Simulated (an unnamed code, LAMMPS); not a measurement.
## Crystalline Si, 1728 atoms, one frame of classical dynamics at 600 K, cell scaled from the potential's lattice parameter to the PBE one and held

Cell 32.82 × 32.82 × 32.82 Å, Si1728, 1728 atoms. Prepared with modified Tersoff potential of Kumagai et al. (Si.tersoff.mod) (LAMMPS): 30 ps at 600 K at fixed volume, last frame. 

These are PBE, support functions at accuracy medium on the grid of 420 eV (PAW; the unnamed code) values and carry that method's errors.

Basis: localised support functions (accuracy medium) on a full density matrix. k-points: zone centre alone; occupations: Fermi-Dirac, 0.052 eV; spin polarisation not allowed. No spin-orbit coupling.

```json
{
 "energy of this one frame (with the electrons' smearing term) over the static perfect crystal, per atom": "57 meV/atom",
 "Kohn-Sham gap of the cell on its k-mesh": "0.43 eV",
 "coordination (neighbours within 2.770 Å)": "100.0 % 4-fold",
 "Si-Si bonds, mean ± spread": "2.374 ± 0.066 Å",
 "bond angles, mean ± spread": "109.4° ± 4.0°",
 "pressure (static part)": "0.29 GPa",
 "cost_of_the_final_run": "very roughly 3 core-hours, 13 SCF iterations, 34 GiB"
}
```
